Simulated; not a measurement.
Start from VO2 in the rutile structure (space group P4_2/mnm, No. 136; ferromagnetic).

```
VO2
1.0
    4.53721     0.00000     0.00000
    0.00000     4.53721     0.00000
    0.00000     0.00000     2.80312
V O
2 4
Direct
  0.00000   0.00000   0.50000
  0.50000   0.50000   0.00000
  0.29897   0.29897   0.50000
  0.70103   0.70103   0.50000
  0.79897   0.20103   0.00000
  0.20103   0.79897   0.00000
```

Calculations: PBEsol/PAW, no spin-orbit coupling, earlier PAW set.

One change was made to it. Results:

| quantity | base | after |
|---|---|---|
| magnetic state | ferromagnetic | ferromagnetic |
| volume per atom | 9.62 Å³ | 8.91 Å³ |
| largest site moment | 0.79 μB | 0.67 μB |

Q: Which of these changes matches the shifts?
(A) pressure 4.5 GPa
(B) pressure 22.5 GPa
(C) pressure 0.9 GPa

A: B, pressure 22.5 GPa. For comparison, the volume per atom in the other runs: pressure 4.5 GPa gives 9.45 Å³; pressure 0.9 GPa gives 9.58 Å³.

The magnetic state is the one reached from the starting moments; the real material's order can differ, and small cells can't hold many antiferromagnetic ones. Load acts through the strain it causes; cell and atoms are relaxed under it. No phonon test of stability was made. Competing high-pressure phases were not computed. No Hubbard U is applied, and correlation can decide whether such a compound is a metal. The base started in Pnnm and relaxed to P4_2/mnm at this level.
